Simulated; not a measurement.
Bulk modulus of antifluorite Na2Te at several levels of theory

No measured value is used here.

```json
[
 {"level (code)": "LDA", "value (GPa)": "(withheld)", "cell (Å³/atom)": "29.98"},
 {"level (code)": "PBEsol+SOC", "value (GPa)": "20.1", "cell (Å³/atom)": "31.74"},
 {"level (code)": "r²SCAN", "value (GPa)": "20.7", "cell (Å³/atom)": "32.13"},
 {"level (code)": "r²SCAN+SOC", "value (GPa)": "20.6", "cell (Å³/atom)": "32.14"},
 {"level (code)": "HSE06", "value (GPa)": "20.3", "cell (Å³/atom)": "32.25"}
]
```

Problem. Some entries are withheld; supply them.

Solution. 
- LDA, value (GPa): 22.9

Each level is taken at its own relaxed cell. Cutoffs and k meshes differ between the levels. The program's density-functional and Hartree–Fock values are scalar-relativistic unless marked +SOC, with PAW data made under PBE.
